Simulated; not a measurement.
Rock-salt ZrN, treated with r²SCAN (PAW).

Numerical settings: plane-wave cutoff 600 eV, 16×16×16 k mesh, Fermi–Dirac smearing 0.1 eV, finite displacements, scalar-relativistic PAW data made under PBE.

Cell (relaxed at this level):

Space group Fm-3m (No. 225); a = 4.586 Å, b = 4.586 Å, c = 4.586 Å, α = 90.00°, β = 90.00°, γ = 90.00°

| atom | site | symmetry | x | y | z |
|---|---|---|---|---|---|
| Zr | 4a | m-3m | 0.0000 | 0.0000 | 0.0000 |
| N | 4b | m-3m | 0.5000 | 0.5000 | 0.5000 |
(The calculation used a cell of 2 atoms; values per cell refer to that cell.)

**Question.** Estimate the TO(Γ) frequency that the calculation returns.

**Answer.** 
TO(Γ) frequency: 487 cm⁻¹
